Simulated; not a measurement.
A set of cells, compared by their work function (top / bottom face where they differ).

Cell A: a sheet of composition Ta2 laid out as a (110) plane of Ta (bcc, Im-3m), 2 atoms, oblique cell of 3.32 × 2.88 Å (7.8 Å²), symmetry Cmme, 2.1 Å thick under 16 Å of vacuum, in-plane vectors held at the crystal's; planes from bottom to top: Ta × 2; all atoms within 0.5 Å of the crystal's sites, so no reconstruction; a model cell; spin state with PBE: run without spin, k-point mesh 17×20×1.
```
Ta
1.0
    3.32027     0.00000     0.00000
    1.66014     2.34779     0.00000
    0.00000     0.00000    18.34779
Ta
2
Cartesian
  1.66014   0.00000   8.10203
  0.00000   0.00000  10.24575
```

Cell B: a slab of Ta (bcc, Im-3m) cut along (110), 4 atoms, oblique cell of 3.32 × 2.88 Å (7.8 Å²), symmetry Cmme, 6.8 Å thick under 16 Å of vacuum, in-plane vectors held at the crystal's; planes from bottom to top: Ta × 4; all atoms within 0.5 Å of the crystal's sites, so no reconstruction; spin state with PBE: run without spin, k-point mesh 17×20×1.
```
CELL_PARAMETERS angstrom
      3.32027     0.00000     0.00000
      1.66014     2.34779     0.00000
      0.00000     0.00000    23.04336
ATOMIC_POSITIONS crystal
  Ta 0.50000 0.00000 0.35180
  Ta 0.00000 0.00000 0.44896
  Ta 0.50000 0.00000 0.55104
  Ta 0.00000 0.00000 0.64820
```

Cell C: a slab of Ta (bcc, Im-3m) cut along (110), 8 atoms, oblique cell of 3.32 × 2.88 Å (7.8 Å²), symmetry Cmme, 16.2 Å thick under 16 Å of vacuum, in-plane vectors held at the crystal's; planes from bottom to top: Ta × 8; all atoms within 0.5 Å of the crystal's sites, so no reconstruction; spin state with PBE: run without spin, k-point mesh 17×20×1.
```
CELL_PARAMETERS angstrom
      3.32027     0.00000     0.00000
      1.66014     2.34779     0.00000
      0.00000     0.00000    32.43451
ATOMIC_POSITIONS crystal
  Ta 0.50000 0.00000 0.24985
  Ta 0.00000 0.00000 0.31903
  Ta 0.50000 0.00000 0.39144
  Ta 0.00000 0.00000 0.46379
  Ta 0.50000 0.00000 0.53621
  Ta 0.00000 0.00000 0.60856
  Ta 0.50000 0.00000 0.68097
  Ta 0.00000 0.00000 0.75015
```

All numbers come from an electronic-structure code, plane waves with PAW, the program's default PAW set, cutoff 420 eV, 500 eV for r2SCAN. The structures are at rest with PBE, within the held lattices; other levels are single points on them. Neutral cells; Fermi-Dirac smearing of at most 0.10 eV in the solids, energies taken to zero width. The lattices are those relaxed with PBE or held as stated, so at other levels the solids can be strained, which adds to the spread. The structures are the rest points that the relaxations reached, not proven lowest. The runs are scalar-relativistic, without spin-orbit coupling. No correction for cell size. A dispersion term ran beside these levels; it doesn't touch the electrons. Vacuum level less Fermi level; the slabs are metallic.

Question: Predict the work function (top / bottom face where they differ) (eV) of each cell with r2SCAN.

Answer: 
```json
[
 {"system": "A", "r2SCAN": "4.68"},
 {"system": "B", "r2SCAN": "4.86"},
 {"system": "C", "r2SCAN": "4.83"}
]
```

With r2SCAN the top face's value is lowest for A and highest for B.

Question: How do the other levels compare?

Answer: 
```json
[
 {"cell": "A", "PBE": "4.59"},
 {"cell": "B", "PBE": "4.76"},
 {"cell": "C", "PBE": "4.73"}
]
```

With PBE the top face's value is lowest for A and highest for B.
